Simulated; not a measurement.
Take MgO in the rock salt structure (space group Fm-3m, No. 225; a = 4.254 Å) as the base. Axes: x, y, z lie along the cube axes.

The values are results of an electronic-structure code, PBE, PAW, cutoff 420 eV, spin-orbit coupling left out, not measurements.

Base values:

| Quantity | Result |
|---|---|
| Pressure | 0.01 GPa |

Now apply this change: uniaxial strain ε_zz = +1.00 %, all other strain components held at zero; the atoms relax in the strained cell.

**Question.** Predict the new pressure.

**Answer.** The pressure (mean of the normal stresses, compression positive) falls by 1.424 GPa to -1.42 GPa.

**Question.** Estimate the effect on the energy relative to the base.

**Answer.** The energy rises by 0.8 meV/atom.

Stability against distortions was not tested.
